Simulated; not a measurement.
# What Li interstitial (started 1.67 Å from the nearest host atom) does to Ta

Base system: a 12-atom supercell of Ta in the bcc (W type) structure (space group Im-3m, No. 229; a = 3.305 Å) at its relaxed geometry.

One thing is altered: a neutral Li interstitial (started 1.67 Å from the nearest host atom), placed off the symmetric sites (space group P1), atoms relaxed at fixed cell.

Method: r2SCAN/PAW, no spin-orbit coupling, earlier PAW set. Settings: 7×7×5 k-points, 0.05 eV Fermi–Dirac smearing.

```json
[
 {"quantity": "pressure", "base": "-0.1 GPa", "changed": "11.9 GPa", "shift": "+11.92 GPa"},
 {"quantity": "final site of the added atom", "base": "–", "changed": "10 Ta at 2.03–3.45 Å", "shift": "–"}
]
```

Final structure:

```yaml
crystal:
  lattice:
    - [-3.30510, 3.30510, 3.30510]
    - [3.30510, -3.30510, 3.30510]
    - [4.95765, 4.95765, -1.65255]
  atoms:
    - { symbol: Ta, position: [0.99754, 0.98094, 0.93849] }
    - { symbol: Ta, position: [0.99977, 0.49563, 0.00781] }
    - { symbol: Ta, position: [0.50533, 0.00338, 0.00740] }
    - { symbol: Ta, position: [0.50007, 0.50090, 0.00206] }
    - { symbol: Ta, position: [0.37211, 0.37583, 0.35442] }
    - { symbol: Ta, position: [0.16769, 0.17311, 0.64994] }
    - { symbol: Ta, position: [0.32570, 0.84009, 0.34088] }
    - { symbol: Ta, position: [0.16326, 0.67251, 0.67470] }
    - { symbol: Ta, position: [0.82669, 0.34048, 0.34689] }
    - { symbol: Ta, position: [0.66612, 0.16560, 0.67360] }
    - { symbol: Ta, position: [0.79616, 0.79796, 0.35515] }
    - { symbol: Ta, position: [0.65505, 0.66041, 0.67505] }
    - { symbol: Li, position: [0.02451, 0.07649, 0.22360] }
```

In so small a cell the defect repeats every few ångströms: this is an ordered compound, not a dilute defect. The final runs are not spin-polarised. An odd electron count without spin: LiTa12. The defect cell is not spin-polarised.
